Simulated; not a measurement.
Start of a relaxation of (GaAs)7/(MgSe)7 zinc blende (110) superlattice on GaAs (MgSe held in this type, which need not be the stable form) (the substrate's cell is 0.1 % off cubic on its mesh, so the two in-plane strains differ):

```xyz
28
Lattice="4.0642 0.0000 0.0000 0.0000 5.7418 0.0000 0.0000 0.0000 29.5006" Properties=species:S:1:pos:R:3 pbc="T T T"
Ga     0.0000     0.0000     0.0000
As     2.0321     1.4354     0.0000
Ga     2.0321     2.8709     2.0321
As     0.0000     4.3063     2.0321
Ga     0.0000     0.0000     4.0642
As     2.0321     1.4354     4.0642
Ga     2.0321     2.8709     6.0963
As     0.0000     4.3063     6.0963
Ga     0.0000     0.0000     8.1283
As     2.0321     1.4354     8.1283
Ga     2.0321     2.8709    10.1604
As     0.0000     4.3063    10.1604
Ga     0.0000     0.0000    12.1925
As     2.0321     1.4354    12.1925
Mg     2.0321     2.8709    14.2997
Se     0.0000     4.3063    14.2997
Mg     0.0000     0.0000    16.4820
Se     2.0321     1.4354    16.4820
Mg     2.0321     2.8709    18.6642
Se     0.0000     4.3063    18.6642
Mg     0.0000     0.0000    20.8465
Se     2.0321     1.4354    20.8465
Mg     2.0321     2.8709    23.0288
Se     0.0000     4.3063    23.0288
Mg     0.0000     0.0000    25.2111
Se     2.0321     1.4354    25.2111
Mg     2.0321     2.8709    27.3934
Se     0.0000     4.3063    27.3934
```

The numbers are results of PBE (plane waves to 420 eV, PAW), not measurements. Spin–orbit coupling is left out. Its k-point mesh 8×6×1, Fermi–Dirac width 0.01 eV.

Held fixed: cell quantities a, b, angles; free forces relaxed under 0.02 eV/Å.

What does it relax into, and how much energy is released?

The energy falls by 0.332 eV, and the end has space group Pmm2, which the start had and the run cannot lower.

```xyz
28
Lattice="4.0642 0.0000 0.0000 0.0000 5.7418 0.0000 0.0000 0.0000 29.7211" Properties=species:S:1:pos:R:3 pbc="T T T"
Ga     0.0000    -0.0237     0.1492
As     2.0321     1.3576     0.0244
Ga     2.0321     2.7247     2.0762
As     0.0000     4.1598     2.0775
Ga     0.0000    -0.1300     4.1073
As     2.0321     1.3050     4.1147
Ga     2.0321     2.7393     6.1418
As     0.0000     4.1741     6.1418
Ga     0.0000    -0.1300     8.1764
As     2.0321     1.3050     8.1690
Ga     2.0321     2.7247    10.2074
As     0.0000     4.1598    10.2062
Ga     0.0000    -0.0237    12.1345
As     2.0321     1.3576    12.2593
Mg     2.0321     2.8869    14.3655
Se     0.0000     4.4524    14.3464
Mg     0.0000     0.0722    16.5663
Se     2.0321     1.6091    16.6044
Mg     2.0321     2.9469    18.8036
Se     0.0000     4.4866    18.7846
Mg     0.0000     0.0705    21.0024
Se     2.0321     1.6095    21.0024
Mg     2.0321     2.9469    23.2012
Se     0.0000     4.4866    23.2201
Mg     0.0000     0.0722    25.4384
Se     2.0321     1.6091    25.4003
Mg     2.0321     2.8869    27.6393
Se     0.0000     4.4524    27.6584
```
